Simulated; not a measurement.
Related cells compared by their band gap.

Cell A: BeB12 (Fm-3m), 13 atoms in the cell; this is a hypothetical cell, made by putting Be on the metal site of a known dodecaboride structure type and relaxing it, k-point mesh 8×8×8 on the run's own vectors.
```yaml
crystal:
  lattice:
    - [0.00000, 3.68174, 3.68174]
    - [3.68174, 0.00000, 3.68174]
    - [3.68174, 3.68174, 0.00000]
  atoms:
    - { symbol: Be, position: [0.00000, 0.00000, 0.00000] }
    - { symbol: B, position: [0.50000, 0.83820, 0.16180] }
    - { symbol: B, position: [0.50000, 0.16180, 0.83820] }
    - { symbol: B, position: [0.16180, 0.50000, 0.50000] }
    - { symbol: B, position: [0.83820, 0.50000, 0.50000] }
    - { symbol: B, position: [0.16180, 0.50000, 0.83820] }
    - { symbol: B, position: [0.83820, 0.50000, 0.16180] }
    - { symbol: B, position: [0.50000, 0.16180, 0.50000] }
    - { symbol: B, position: [0.50000, 0.83820, 0.50000] }
    - { symbol: B, position: [0.83820, 0.16180, 0.50000] }
    - { symbol: B, position: [0.16180, 0.83820, 0.50000] }
    - { symbol: B, position: [0.50000, 0.50000, 0.16180] }
    - { symbol: B, position: [0.50000, 0.50000, 0.83820] }
```

Cell B: MgB12 (Fm-3m), 13 atoms in the cell; this is a hypothetical cell, made by putting Mg on the metal site of the same structure type and relaxing it, k-point mesh 8×8×8 on the run's own vectors.
```
MgB12
1.0
    0.00000     3.71079     3.71079
    3.71079     0.00000     3.71079
    3.71079     3.71079     0.00000
Mg B
1 12
Direct
  0.00000   0.00000   0.00000
  0.50000   0.83735   0.16265
  0.50000   0.16265   0.83735
  0.16265   0.50000   0.50000
  0.83735   0.50000   0.50000
  0.16265   0.50000   0.83735
  0.83735   0.50000   0.16265
  0.50000   0.16265   0.50000
  0.50000   0.83735   0.50000
  0.83735   0.16265   0.50000
  0.16265   0.83735   0.50000
  0.50000   0.50000   0.16265
  0.50000   0.50000   0.83735
```

Cell C: ScB12 (Fm-3m), 13 atoms in the cell; this is a cell from a database of computed structures that this text hasn't matched to a measured one, k-point mesh 8×8×8 on the run's own vectors.
```
ScB12
1.0
    0.00000     3.69972     3.69972
    3.69972     0.00000     3.69972
    3.69972     3.69972     0.00000
Sc B
1 12
Direct
  0.00000   0.00000   0.00000
  0.50000   0.83861   0.16139
  0.50000   0.16139   0.83861
  0.16139   0.50000   0.50000
  0.83861   0.50000   0.50000
  0.16139   0.50000   0.83861
  0.83861   0.50000   0.16139
  0.50000   0.16139   0.50000
  0.50000   0.83861   0.50000
  0.83861   0.16139   0.50000
  0.16139   0.83861   0.50000
  0.50000   0.50000   0.16139
  0.50000   0.50000   0.83861
```

Plane-wave PAW calculations with the program, its default PAW set, cutoff 500 eV. The structures are at rest with r2SCAN. Neutral cells; Fermi-Dirac smearing of at most 0.05 eV in the solids, energies taken to zero width. Cells are local rest points, mostly with their start's symmetry. A dispersion term ran beside these levels; it doesn't touch the electrons. Gaps are highest filled to lowest empty Kohn-Sham level on the run's k-point mesh, states of defects and surfaces included; edges off the mesh make the true gap smaller, and under 0.08 eV counts as none.

What does r2SCAN give for the band gap of each cell (eV)?


```tsv
system	r2SCAN
A	0.63 (direct)
B	0.55 (indirect)
C	none
```

With r2SCAN the value is lowest for C and highest for A.
